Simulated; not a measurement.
**Ni$_{3}$Sn in the Cu3Au type structure (space group Pm-3m, No. 221; non-magnetic)**

```
Ni3Sn
1.0
    3.67723     0.00000     0.00000
    0.00000     3.67723     0.00000
    0.00000     0.00000     3.67723
Ni Sn
3 1
Direct
  0.00000   0.50000   0.50000
  0.50000   0.00000   0.50000
  0.50000   0.50000   0.00000
  0.00000   0.00000   0.00000
```

All numbers come from PBEsol, PAW, 420 eV (scalar-relativistic without spin-orbit coupling). k-mesh 13×13×13 (Γ-centred); smearing 0.05 eV (Fermi–Dirac).

```json
{
 "volume_per_atom": "12.43 Å³",
 "density": "9.84 g/cm³",
 "band_gap": "zero",
 "total_energy": "-5841.393 eV/atom (σ→0; compares only within this code and set-up)"
}
```

Whether these cells are dynamically stable was not tested. Seeded moments were not kept for the base. All final runs are without spin polarisation.
